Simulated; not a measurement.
# Sn: response to strain

Take Sn in the diamond structure (space group Fd-3m, No. 227; a = 6.656 Å; relaxed with 0.1 eV smearing) as the base. Axes: x, y, z lie along the cube axes.

Strains are applied to the cell and any free atomic positions relax.

Level of theory: DFT with PBE, PAW potentials and a 420 eV plane-wave cutoff, no spin-orbit coupling.

Candidates:
(a) uniaxial strain ε_zz = −2.50 %
(b) uniaxial strain ε_zz = −3.00 %
(c) uniaxial strain ε_zz = −1.50 %

Notes on the quantities. energy relative to the base: free energy F.

Task: Order them by energy relative to the base, lowest first.

Result: (c) uniaxial strain ε_zz = −1.50 % (+1.4 meV/atom), (a) uniaxial strain ε_zz = −2.50 % (+4.0 meV/atom), (b) uniaxial strain ε_zz = −3.00 % (+5.8 meV/atom)

No phonon test of stability was made.
